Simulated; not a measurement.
Start from Be₂C (space group Fm-3m, No. 225; a = 4.328 Å). Axes: x, y, z lie along the cube axes.

Perturbation: biaxial strain +2.50 %, plane normal [111], relaxed out of plane (Cartesian); in-plane vectors clamped, the third vector and the atoms free.

Calculations: unnamed code, PBE, PAW, cutoff 420 eV, spin-orbit coupling left out.

### Question
Give the band edges at the high-symmetry points of the new zone, measured from its valence-band maximum.

### Answer
```csv
point,valence edge (eV),conduction edge (eV)
Γ,0.00,3.81
T,-1.99,4.65
H₂,-5.72,5.51
H₀,-5.72,5.51
L,-1.71,4.80
S₀,-3.78,3.27
S₂,-3.78,3.27
F,-4.44,1.09
```

The gap is 1.09 eV, indirect, Γ → F.

Gaps are Kohn–Sham eigenvalue differences; semilocal functionals usually give less than the measured gap. No phonon test of stability was made. k-point labels follow each cell's own Brillouin zone.
